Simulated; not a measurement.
Adsorption energy and surface dipole of H on the (100) surface of germanium (p(2x2) alternately buckled dimers; a constructed slab, bottom: dihydride, held), one in a cell of 66 Å², started at the site 'bridge Ge-Ge (span 2.4 Å)', worked from the runs' numbers; total energies count from the potentials' own zero.

The numbers are results of PBE (plane waves to 420 eV, PAW), not measurements.

Model: 41-atom slab, 11.3 Å thick at the start with caps and adatoms under the adsorbate (thin: gaps and levels are the slab's own), 3x3x1 mesh, Fermi-Dirac 0.01 eV, dipole correction, 24 atoms held, the rest relaxed; held to the start's symmetry, so lower structures may exist; spin-polarised, no spin-orbit, no U, no dispersion correction. The slab shows no gap over 0.04 eV on its mesh. The starting moment vanished. At the end it is bonded to Ge. In PBE it is, or lies within 0.03 eV of, the lowest of the starts that converged.

| quantity | value |
|---|---|
| slab with the adsorbate | -137576.401 eV |
| clean slab, same cell and mesh | -137560.350 eV |
| reference, ½ H2(g) | -15.872 eV |
| area of the cell | 66.36 Å² |
| change of the step from the bottom to the top vacuum level | 0.033 eV |

Task: What is the adsorption energy against this reference?

Result: E(slab + adsorbate) − E(slab) − E(reference) = -0.18 eV, so in this state the adsorbate is more stable than in the reference, at a coverage of 1.51 a nm².
